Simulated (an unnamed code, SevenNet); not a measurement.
## Ca₂ZnN₂ (I4/mmm, No. 139): properties by level of theory

```json
[
 {"level (code)": "SevenNet-l3i5", "equilibrium lattice constant a (Å)": "___", "c axis length (Å)": "12.622", "bulk modulus B0 (GPa)": "___"},
 {"level (code)": "PBE (unnamed code)", "equilibrium lattice constant a (Å)": "3.595", "c axis length (Å)": "12.582", "bulk modulus B0 (GPa)": "___"},
 {"level (code)": "PBEsol (unnamed code)", "equilibrium lattice constant a (Å)": "3.545", "c axis length (Å)": "___", "bulk modulus B0 (GPa)": "86.2"},
 {"level (code)": "r²SCAN (unnamed code)", "equilibrium lattice constant a (Å)": "3.572", "c axis length (Å)": "12.500", "bulk modulus B0 (GPa)": "86.7"}
]
```

Complete the blanks.


- SevenNet-l3i5, equilibrium lattice constant a (Å): 3.599
- SevenNet-l3i5, bulk modulus B0 (GPa): 72.4
- PBE (unnamed code), bulk modulus B0 (GPa): 78.4
- PBEsol (unnamed code), c axis length (Å): 12.428

Caveats: the bulk modulus is −V dP/dV from two relaxed cells at ±2 % in volume (PBE, PBEsol, r²SCAN). The unnamed code's density-functional and Hartree–Fock values are scalar-relativistic unless marked +SOC, with PAW data made under PBE.

The computed numbers hold no vibrational or temperature effects.
